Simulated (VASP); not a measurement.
# NaCl: stress against strain

NaCl (rock salt, Fm-3m, 21.858 Å³/atom and stress up to 0.11 GPa in the relaxed cell, cube axes along x, y and z) under an equal strain ε along x and y, with z held. PBEsol in VASP (plane waves, PAW), 480 eV, 10×10×10 Γ-centred mesh, Gaussian smearing 0.05 eV; ions are relaxed, or left where forces stay under 0.02 eV/Å, within the symmetry of each cell. Stress is positive for a compressed cell.

Here s stands for strain and y for stress xx.

```
strain (%)  stress xx (GPa)
----------  ---------------
-3.00                     ?
-1.50                  1.25
-1.00                  0.84
-0.50                  0.46
0.00                   0.11
0.50                  -0.22
1.00                  -0.53
1.50                  -0.82
```

Fit y of the 7 rows that show it with a straight line. Means: s 0, y 0.156. About the means, the sum of products is -4.8150 and the sum of squares of s is 7.0000; the slope is their ratio. Least squares gives y = 0.156 - 0.6879·s. Residuals (row less fit): 0.062, -0.004, -0.040, -0.046, -0.032, 0.002, 0.056; standard error 0.048 (degrees of freedom: 5). The slope gives the elastic constants C11 + C12 = 69 ± 2 GPa (± standard error of the fit, which holds the terms cut off).

Q: Predict the withheld y at s = -3.00 from the fit, and compare with the calculation.

A: y = 0.156 - 0.6879 × (-3.0) = 2.220 GPa. The calculation gives 2.67 GPa, 0.450 GPa above the prediction (12.9 % of the range of y in the table). The row lies outside the fitted rows, so this is an extrapolation. From the scatter of the fitted rows alone, a prediction at this place has a standard error of 0.076 GPa, so the miss is 5.9 times that.

A polynomial of degree 2 through the 12 other runs of the series gives 2.64 there, so most of the miss is curvature that the fit leaves out. Rows are the converged runs of the series near zero and its far end, less any whose ions stayed unrelaxed beside relaxed ones; series whose fitted rows scatter by over a few per cent of the range, as at a crossing or softening among them, aren't shown in this form. Most that stay on the fit to the last digits aren't either.
